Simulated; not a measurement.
Seebeck coefficient (μV/K, mean over directions) of p-type HfS2 (P-3m1) against carrier density, PBEsol+D3BJ, rigid bands. Computed gap 0.45 eV; densities at which minority carriers matter at this gap, or further valleys turn the trend, are left out. Conductivity mass 0.51 mₑ (harmonic mean over directions), N_v = 2.6e19 cm⁻³ at 300 K.

```csv
hole density,300 K
1e18 cm⁻³,493
3e18 cm⁻³,399
1e19 cm⁻³,296
3e19 cm⁻³,206
1e20 cm⁻³,?
3e20 cm⁻³,60
1e21 cm⁻³,?
```

Some entries are withheld; supply them.


- 1e20 cm⁻³, 300 K: 117
- 1e21 cm⁻³, 300 K: 45

Rigid bands with a gap fixed in temperature, one relaxation time for all states, no polarons or phonon drag, and whether or not such doping can be reached. Spin-orbit coupling is left out; where it splits the top of the valence band, N_v and the p-type Seebeck coefficient come out somewhat high without it. Geometry: cell and atoms relaxed with PBEsol+D3(BJ).

HfS2 (P-3m1) is the known layered phase of the CdI2 type (1T).
